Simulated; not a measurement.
ZnS under load (space group I-4m2), PBE with spin-orbit coupling, rigid bands. Condition of this run: biaxial stress in (001) of 1 GPa (compression positive) (the target of the relaxation). Band gap 2.21 eV, N_c = 2.05e18 cm⁻³ and N_v = 2.86e19 cm⁻³ at 300 K, conductivity masses along x (a = (0.00, 2.65, 2.71) Å; b = (2.65, 0.00, 2.71) Å; c = (2.65, 2.65, 0.00) Å) of 0.191 mₑ (electrons) and 0.728 mₑ (holes). Take k_BT = 0.02585 eV.

### Question
Find the intrinsic carrier density and the intrinsic Fermi level.

### Answer
n_i = √(N_c N_v) exp(−E_g/2k_BT) = 7.66e18 × exp(−42.74) = 2.1e0 cm⁻³. The level lies (k_BT/2) ln(N_v/N_c) = 34 meV from mid-gap (positive towards the conduction band). Each 0.1 eV added to the gap lowers n_i by a factor of 6.9.

### Question
What thermal injection velocity √(2k_BT/πm) limits a ballistic channel along the direction named?

### Answer
1.23e7 cm/s for electrons and 6.31e6 cm/s for holes, a ratio of √(m_h/m_e) = 1.95, for dilute carriers.

### Question
A film of it is 3 nm thick, with its normal along the direction named. Estimate the confinement energies in an infinite well.

### Answer
ħ²π²/(2m t²) = 0.376 eV·nm²/(m/mₑ × t²) gives 219 meV for electrons and 57.4 meV for holes, so the gap would widen to about 2.49 eV. Finite barriers and nonparabolic bands lower this, and with several valleys or bands the heaviest mass along the normal sets the lowest level, not this average.

Rigid bands with the computed gap; masses take one relaxation time for all states. Geometry: cell and atoms relaxed with PBEsol.
